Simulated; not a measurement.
Pressure series in ZnGeP2

Start from ZnGeP₂ in the chalcopyrite structure (space group I-42d, No. 122; a = 5.4242 Å, c = 10.7095 Å).

Cell and atoms are relaxed at each pressure.

Calculations: DFT with PBEsol, PAW potentials and a 420 eV plane-wave cutoff, without spin-orbit coupling.

```
pressure (GPa)  volume per atom (Å³/atom)
--------------  -------------------------
-1                                 19.936
0                                  19.693
0.9                                19.487
2.1                                19.229
4.5                                     ?
9                                  18.028
15                                 17.237
22.5                               16.449
30                                 15.808
```

Question: Fit the third-order Birch–Murnaghan form P(V) = (3B₀/2)[(V₀/V)^(7/3) − (V₀/V)^(5/3)]·[1 + (3/4)(B₀′ − 4)((V₀/V)^(2/3) − 1)] (squares taken in P) to the rows shown and predict the withheld row.

Answer: Least squares on the printed values gives V₀ = 19.692 Å³/atom, B₀ = 83.9 GPa, B₀′ = 4.4; this predicts 18.765 Å³/atom, and the run gives 18.764 Å³/atom, in agreement.

Load acts through the strain it causes; cell and atoms are relaxed under it. Whether these cells are dynamically stable was not tested. Competing high-pressure phases were not computed.
